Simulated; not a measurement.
System: O vacancy in Nb2O5 (C2/c) (charge state +2). These are PBE, PAW (plane waves to 420 eV) values and carry that method's errors.

Settings: 112 host sites, the relaxed PBE lattice, the Γ point alone, smearing 0.01 eV, spin-restricted, no image-charge correction. Static, classical nuclei. The charge state is imposed; whether it is stable for some Fermi level was not computed. Forms of the defect that were not tried may lie lower. The start lies 0.56 eV above the lowest site run (PBE).

Barriers: single points on a 2×2×2 k-point mesh shifted by half a step at the bands' geometries.

The step: a nearby O atom hops onto the vacant site. Atoms about the jump, Cartesian Å from the middle of the jump, before and after:

```tsv
atom	x0	y0	z0	x1	y1	z1
O1	-0.44	1.21	-0.38	0.44	-1.21	0.38
Nb2	-0.68	0.67	1.34	-0.45	0.04	1.51
O3	1.29	1.23	1.75	1.27	1.18	1.75
O4	2.02	1.86	-1.00	1.82	1.77	-0.95
O5	-2.29	-0.37	1.10	-2.22	-0.30	0.99
O6	1.14	-0.66	-2.35	1.17	-0.62	-2.34
O7	-1.60	-1.50	-1.69	-1.62	-1.50	-1.69
Nb8	0.17	-2.21	-1.79	0.18	-2.16	-1.67
Nb9	0.20	2.77	-1.64	0.31	2.91	-1.70
O10	2.74	-0.76	-0.17	3.00	-0.71	-0.19
O11	-1.36	2.08	2.26	-1.18	1.81	2.27
O12	0.19	1.76	-3.14	0.18	1.77	-3.10
O13	-0.22	-0.57	3.00	-0.25	-0.64	3.21
Nb14	2.97	0.30	-1.67	3.01	0.28	-1.70
O15	0.49	3.71	0.40	0.42	3.57	0.37
O16	-3.41	1.77	-0.20	-3.44	1.77	-0.21
O17	-1.61	3.42	-1.65	-1.56	3.31	-1.57
```

**Question.** Give the saddle-point geometry and the barrier.

**Answer.** 
```json
[
 {"atom": "O1", "x": "-0.18", "y": "0.28", "z": "-0.25"},
 {"atom": "Nb2", "x": "-0.68", "y": "0.43", "z": "1.44"},
 {"atom": "O3", "x": "1.30", "y": "1.26", "z": "1.83"},
 {"atom": "O4", "x": "1.95", "y": "1.84", "z": "-0.98"},
 {"atom": "O5", "x": "-2.39", "y": "-0.43", "z": "1.21"},
 {"atom": "O6", "x": "1.19", "y": "-0.66", "z": "-2.43"},
 {"atom": "O7", "x": "-1.66", "y": "-1.52", "z": "-1.76"},
 {"atom": "Nb8", "x": "0.14", "y": "-2.13", "z": "-1.76"},
 {"atom": "Nb9", "x": "0.31", "y": "2.84", "z": "-1.68"},
 {"atom": "O10", "x": "2.80", "y": "-0.76", "z": "-0.19"},
 {"atom": "O11", "x": "-1.31", "y": "2.06", "z": "2.19"},
 {"atom": "O12", "x": "0.20", "y": "1.76", "z": "-3.12"},
 {"atom": "O13", "x": "-0.19", "y": "-0.65", "z": "3.04"},
 {"atom": "Nb14", "x": "2.97", "y": "0.28", "z": "-1.69"},
 {"atom": "O15", "x": "0.45", "y": "3.65", "z": "0.37"},
 {"atom": "O16", "x": "-3.42", "y": "1.73", "z": "-0.18"},
 {"atom": "O17", "x": "-1.56", "y": "3.28", "z": "-1.56"}
]
```
It lies 0.42 eV above the start and 0.98 eV above the end. The saddle point's order was not checked.
